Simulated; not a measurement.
## A short convergence ladder for AlN (R3m, 2 atoms in the cell)

```
CELL_PARAMETERS angstrom
      0.00000     2.20095     2.20095
      2.20095     0.00000     2.20095
      2.20095     2.20095     0.00000
ATOMIC_POSITIONS crystal
  Al 0.00656 0.00656 0.00656
  N  0.25000 0.25000 0.25000
```

Base method: PBEsol, default PAW files made with PBE (plane waves).

Base settings: basis.ecutwfc = 30.9 Ry; kpoints.mp_grid.grid = 10 10 10; hamiltonian.xc = pbesol; hamiltonian.pseudopotentials = {kind: paw} (the program's default PAW files); scf.occupations.method = fermi_dirac; scf.occupations.width = 0.0037 Ry.

**The width of Fermi-Dirac smearing**

The mesh stays at the base's, so the ladder's end is converged at best in this setting alone.

Only quantities that move along the ladder and can be compared are tabulated.

| scf.occupations.width | free energy less the last step's (meV/atom) | pressure (GPa) | largest difference of a force vector from the last step's (eV/Å) |
|---|---|---|---|
| 0.0735 Ry | -95.82 | -0.32 | 0.020 |
| 0.0367 Ry | -3.51 | -2.79 | 0.002 |
| 0.0147 Ry | 0.00 | -2.90 | 0.000 |
| 0.0073 Ry | 0.00 | -2.90 | 0.000 |
| 0.0015 Ry | 0.00 | -2.90 | 0.000 |

Widest scf.occupations.width that holds the pressure within 1 GPa of the last step, with all finer ones: 0.0367 Ry; the step before is off by 2.6 GPa.

Widest scf.occupations.width that holds the forces within 0.005 eV/Å of the last step, with all finer ones: 0.0367 Ry; the step before is off by 0.020 eV/Å.

Widest scf.occupations.width that holds the free energy within 1 meV/atom of the last step, with all finer ones: 0.0147 Ry; the step before is off by 3.5 meV/atom.

On the base run: the starting cell has typed, rounded lattice constants, without a prior relaxation at this level. Its lattice was rescaled by up to half a per cent. One atom was moved a little off its site on purpose. The program's pressure includes its estimate of the finite-basis (Pulay) stress.

Keys are those of the program.
